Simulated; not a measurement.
# Response to strain in Mg2Ge

The parent structure is Mg₂Ge in the anti-fluorite structure (space group Fm-3m, No. 225; a = 6.364 Å). Axes: x, y, z lie along the cube axes.

Strains are applied to the cell and any free atomic positions relax; under biaxial strain the out-of-plane vector relaxes too.

Method: plane-wave PAW DFT at the PBEsol level (unnamed code 420 eV), without spin-orbit coupling.

Notes on the quantities. energy relative to the base: free energy F; pressure: mean of the normal stresses, compression positive.

| change | volume per atom | energy relative to the base | band gap | pressure |
|---|---|---|---|---|
| base | 21.48 Å³ | 0 meV/atom | 0.08 eV | 0.0 GPa |
| biaxial strain −3.00 %, plane normal [001], relaxed out of plane | 20.47 Å³ | +16 meV/atom | zero | 2.8 GPa |
| biaxial strain −2.00 %, plane normal [001], relaxed out of plane | 20.81 Å³ | +7.0 meV/atom | zero | 1.8 GPa |
| biaxial strain −1.50 %, plane normal [001], relaxed out of plane | 20.97 Å³ | +3.9 meV/atom | zero | 1.3 GPa |
| biaxial strain −1.00 %, plane normal [001], relaxed out of plane | 21.14 Å³ | +1.7 meV/atom | zero | [?] |
| biaxial strain −0.50 %, plane normal [001], relaxed out of plane | 21.31 Å³ | +0.4 meV/atom | 0.06 eV | 0.43 GPa |
| biaxial strain +1.00 %, plane normal [001], relaxed out of plane | 21.83 Å³ | +1.7 meV/atom | zero | [?] |
| biaxial strain +2.00 %, plane normal [001], relaxed out of plane | 22.18 Å³ | +6.5 meV/atom | zero | -1.6 GPa |
| biaxial strain +2.50 %, plane normal [001], relaxed out of plane | 22.35 Å³ | +10 meV/atom | zero | [?] |
| biaxial strain +3.00 %, plane normal [001], relaxed out of plane | 22.53 Å³ | +14 meV/atom | zero | -2.2 GPa |

Problem. Fill in the withheld entries from the trend.

Solution. 
- biaxial strain −1.00 %, plane normal [001], relaxed out of plane, pressure: 0.9 GPa
- biaxial strain +1.00 %, plane normal [001], relaxed out of plane, pressure: -0.8 GPa
- biaxial strain +2.50 %, plane normal [001], relaxed out of plane, pressure: -1.9 GPa

Stability against distortions was not tested. The final runs are not spin-polarised. Gaps under 0.05 eV, about the width of the smearing, are given as zero. The zero or small gap of Mg2Ge can change with the level of theory.
